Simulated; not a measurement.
## What uniaxial strain ε_zz = −2.00 % does to SrO

The reference is SrO in the rock salt structure (space group Fm-3m, No. 225; a = 5.195 Å). Axes: x, y, z lie along the cube axes.

It is then changed as follows: uniaxial strain ε_zz = −2.00 %, all other strain components held at zero; the atoms relax in the strained cell.

Calculations: PBE (plane waves to 420 eV, PAW, spin-orbit coupling left out). Settings: 11×11×11 k-points, 0.05 eV Fermi–Dirac smearing.

Volume per atom: 17.17 Å³ (base 17.52 Å³)
Space group: I4/mmm (No. 139) (base Fm-3m (No. 225))
Shortest interatomic distance: 2.546 Å (base 2.597 Å)
Energy relative to the base (free energy F): +3.8 meV/atom
Pressure (mean of the normal stresses, compression positive): 18.8 kbar (base 0.0 kbar)
Band gap: 3.22 eV (base 3.33 eV)
Gap character: indirect, Γ → M
Smallest direct gap: 3.37 eV (base 3.42 eV)
Electron mass: 1.2 mₑ along k, 0.40 mₑ across (at X) (base 1.2 mₑ along k, 0.41 mₑ across (at X))
Valence-band top at Γ (three highest levels, from the VBM): 0.00, -0.07, -0.07 eV (base 0.00, 0.00, 0.00 eV)
Stress (xx, yy, zz, yz, xz, xy; compression positive): (0.99, 0.99, 3.65, 0.00, 0.00, 0.00) GPa

Final structure:

```
CELL_PARAMETERS angstrom
      0.00000     2.59746     2.54551
      2.59746     0.00000     2.54551
      2.59746     2.59746     0.00000
ATOMIC_POSITIONS crystal
  Sr 0.00000 0.00000 0.00000
  O  0.50000 0.50000 0.50000
```

Masses are band curvatures over ±0.01 Å⁻¹ around the edge. Along k means along the line from Γ to the band edge. No phonon test of stability was made. Labels are those of the standard path for the cell's own space group.

The program is a quantum-chemistry and plane-wave code.
